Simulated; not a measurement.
## Pd: point defects

Base system: a 12-atom supercell of Pd in the fcc (Cu type) structure (space group Fm-3m, No. 225) at its relaxed geometry.

```yaml
crystal:
  lattice:
    - [0.00000, 3.90836, 3.90836]
    - [3.90836, -3.90836, 3.90836]
    - [3.90836, 3.90836, 0.00000]
  atoms:
    - { symbol: Pd, position: [0.00000, 0.00000, 0.00000] }
    - { symbol: Pd, position: [0.00000, 0.00000, 0.50000] }
    - { symbol: Pd, position: [0.16667, 0.33333, 0.16667] }
    - { symbol: Pd, position: [0.16667, 0.33333, 0.66667] }
    - { symbol: Pd, position: [0.33333, 0.66667, 0.33333] }
    - { symbol: Pd, position: [0.33333, 0.66667, 0.83333] }
    - { symbol: Pd, position: [0.50000, 0.00000, 0.00000] }
    - { symbol: Pd, position: [0.50000, 0.00000, 0.50000] }
    - { symbol: Pd, position: [0.66667, 0.33333, 0.16667] }
    - { symbol: Pd, position: [0.66667, 0.33333, 0.66667] }
    - { symbol: Pd, position: [0.83333, 0.66667, 0.33333] }
    - { symbol: Pd, position: [0.83333, 0.66667, 0.83333] }
```

One neutral defect a cell, atoms relaxed at fixed cell. The two Se rows are the same substitution relaxed from two slightly different random displacements. Both end at the same energy with Se off the centre of its site, so their small differences are scatter of the relaxation.

Computed with r2SCAN (plane waves to 500 eV, PAW, scalar-relativistic without spin-orbit coupling).

| variant | pressure | largest displacement of a host atom from its site in the perfect cell |
|---|---|---|
| perfect supercell | 0.1 GPa | – |
| Ni on a Pd site | (withheld) | (withheld) |
| Se on a Pd site (start A) | 3.5 GPa | 0.16 Å |
| Se on a Pd site (start B) | 3.6 GPa | 0.17 Å |

Problem. What belongs in the blanks?

Solution. 
- Ni on a Pd site, pressure: -2.5 GPa
- Ni on a Pd site, largest displacement of a host atom from its site in the perfect cell: 0.04 Å

Other magnetic orders, which the real material may have, were not ruled out. The cell is small, so the values are those of an ordered compound at a high defect concentration; dilute-limit values will differ. Spin-polarised in the final run: Ni on a Pd site; the other runs are not. Pd has a high density of states at the Fermi level and may be magnetic at this level.

The program is a code for electronic structure.
